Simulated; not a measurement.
**Energy of hypothetical layered BP (h-BN type, space group No. 194) less that of zinc-blende BP, by level of theory**

No measured value is used here.

```tsv
level (code)	value (meV/atom)
PBE	380
PBEsol	478
PBE-D3(BJ)	___
```

Task: What belongs in the gaps?

Result: 
- PBE-D3(BJ), value (meV/atom): 509

Each level is taken at its own relaxed cell. The program's density-functional and Hartree–Fock values are scalar-relativistic unless marked +SOC, with PAW data made under PBE.
